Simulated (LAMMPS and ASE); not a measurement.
Interatomic potentials scored against PBE on 5 thermal frames of Ag (fcc), 32 atoms, from DFT MD at 930 K and 0 GPa (started from the crystal; by its diffusion the run was solid).

Reference: DFT, PBE, plane waves, the unnamed code's default PAW set, run with the unnamed code on a 2x2x2 k-mesh shifted by half a step, whose remaining sampling error enters the misses; rms force 0.61 eV/Å, static pressure 0.2 GPa, which carries the basis error of a finite cutoff. Potentials ran in LAMMPS and ASE. The MPtrj networks were trained on PBE and PBE+U, and their training set holds relaxations of crystals, many of these compositions among them. Potentials trained on another functional, or fitted to measurement, also carry the gap between that and the reference.

- CHGNet r2SCAN: CHGNet transfer-learned on r2SCAN data
- EAM-type universal-3 set of Foiles, Baskes and Daw: classical MD, LAMMPS pair style eam, the elements' _u3.eam files (universal-3 set of Foiles, Baskes and Daw)
- SevenNet-0: SevenNet-0, trained on MPtrj
- CHGNet 0.3.0: CHGNet 0.3.0, trained on MPtrj (PBE and PBE+U)
- fitted Lennard-Jones: Lennard-Jones 12-6 pair potential, with sigma and epsilon fitted to these very forces
- EMT: effective-medium theory as shipped with ASE
- SevenNet-l3i5: SevenNet-l3i5, trained on MPtrj
- MEAM library.meam-Ag: classical MD, LAMMPS pair style meam, file library.meam (library.meam-Ag)

```tsv
potential	force RMSE (eV/Å)	RMSE over rms force	force correlation	relative energy RMSE (meV/atom)	static pressure miss (GPa)
CHGNet r2SCAN	0.23	0.39	0.99	6.0	-3.6
EAM-type universal-3 set of Foiles, Baskes and Daw	0.052	0.09	(withheld)	0.73	-3.7
SevenNet-0	0.053	0.09	1.00	1.5	-0.1
CHGNet 0.3.0	0.052	0.09	1.00	1.5	+0.3
fitted Lennard-Jones	0.078	0.13	0.99	1.6	(withheld)
EMT	0.088	0.15	(withheld)	2.9	-4.0
SevenNet-l3i5	0.046	0.08	(withheld)	0.52	+0.1
MEAM library.meam-Ag	0.69	1.13	0.72	12	-5.8
```

**Question.** Fill in the missing entries.

**Answer.** 
- EMT, force correlation: 0.99
- fitted Lennard-Jones, static pressure miss (GPa): +3.2
- EAM-type universal-3 set of Foiles, Baskes and Daw, force correlation: 1.00
- SevenNet-l3i5, force correlation: 1.00
